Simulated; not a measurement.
An ideal cubic perovskite cell is held by its symmetry; such compounds can tilt or shift off centre at room temperature.

The gap is the functional's own. No spin-orbit coupling. Mid-gap values are interpolated on the energy grid.

A. LaAlO₃ (Pm-3m, cubic perovskite, 5 atoms a cell, 10.8 Å³ an atom), along the normal of (001)
B. GeO₂ (P3_221, 9 atoms a cell, 13.5 Å³ an atom), along the normal of (111)
C. SrF2 (Fm-3m, fluorite, 3 atoms a cell, 16.2 Å³ an atom), along the normal of (111)
D. Na2O (Fm-3m, anti-fluorite, 3 atoms a cell, 13.8 Å³ an atom), along the normal of (110)

Q: Order them by mid-gap decay constant of the slowest evanescent state (lowest first) at the level r2SCAN.

A: D (0.27 1/Å), B (0.35 1/Å), A (0.39 1/Å), C (0.55 1/Å)
